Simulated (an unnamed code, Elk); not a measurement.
An Elk input for a self-consistent single point of ScAgSe₂ (P-3m1, 4 atoms in the cell) (DFT, PBEsol, all-electron FP-LAPW, Elk's shipped species files, default APW+lo basis):

```
tasks
  0

xctype
  22

stype
  0

swidth
  0.0001

maxscl
  100

avec
    7.3804760161    0.0000001257    0.0000000000
   -3.6902381169    6.3916796591    0.0000000000
    0.0000000000    0.0000000000   12.4918644715

atoms
  3
  'Sc.in'
  1
  0.0000000000  0.0000000000  0.0000000000    0.0 0.0 0.0
  'Ag.in'
  1
  0.0000000000  0.0000000000  0.5000000000    0.0 0.0 0.0
  'Se.in'
  2
  0.3333333333  0.6666666667  0.2321200000    0.0 0.0 0.0
  0.6666666667  0.3333333333  0.7678800000    0.0 0.0 0.0

ngridk
  7 7 4
```

Write the same calculation as an input for the unnamed code.

One input that does it (others would too):

Unnamed-code input:
```yaml
# ScAgSe2
crystal:
  lattice:
    - [3.905580, 0.000000, 0.000000]
    - [-1.952790, 3.382331, 0.000000]
    - [0.000000, 0.000000, 6.610410]
  atoms:
    - { symbol: Sc, position_ang: [0.000000, 0.000000, 0.000000] }
    - { symbol: Ag, position_ang: [0.000000, 0.000000, 3.305205] }
    - { symbol: Se, position_ang: [-0.000002, 2.254888, 1.534408] }
    - { symbol: Se, position_ang: [1.952792, 1.127443, 5.076002] }
basis:
  ecutwfc: 30.9 Ry
kpoints:
  mp_grid: { grid: [7, 7, 4] }
hamiltonian:
  xc: pbesol
  pseudopotentials: { paw: { folder: ./paw }, kind: paw }
scf:
  occupations: { method: fixed }
output:
  forces: true
  eigenvalues: true
  stress: true
```

Basis, cutoffs, solver keys and any potentials are the target program's own. This input uses DFT, PBEsol, plane waves, PAW files made with PBE.

The starting cell comes from a database of computed structures (which also holds hypothetical and non-ambient phases and stackings), without a prior relaxation at this level.
